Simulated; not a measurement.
Take SnO2 (space group P4_2/nmc, No. 137; a = 3.558 Å, c = 5.403 Å; a hypothetical phase, not in the database extracts checked) as the base.

It is then changed as follows: a hydrostatic pressure of 5 GPa.

Levels (PAW): PBEsol (420 eV, scalar-relativistic without spin-orbit coupling); PBEsol+SOC (420 eV, with spin-orbit coupling).

The geometry is relaxed with PBEsol.

| Item | Value |
|---|---|
| PBEsol electron mass | 0.17 mₑ along c, 0.15 mₑ across (at Γ) |
| PBEsol band gap | 1.09 eV |
| PBEsol pressure | 5.00 GPa |

With PBEsol+SOC at the same geometry, the electron mass is still 0.17 mₑ along c, 0.15 mₑ across (at Γ); the band gap stays 1.09 eV; the pressure shrinks by 0.062 GPa (5.00 GPa → 4.93 GPa).

Single points use the geometry relaxed with PBEsol. Differences between runs with and without spin-orbit coupling are approximate. Load acts through the strain it causes; cell and atoms are relaxed under it. Effective masses come from finite differences of ±0.01 Å⁻¹. Whether these cells are dynamically stable was not tested. No other phases were tried under pressure. No dispersion term is included in the PBEsol runs.
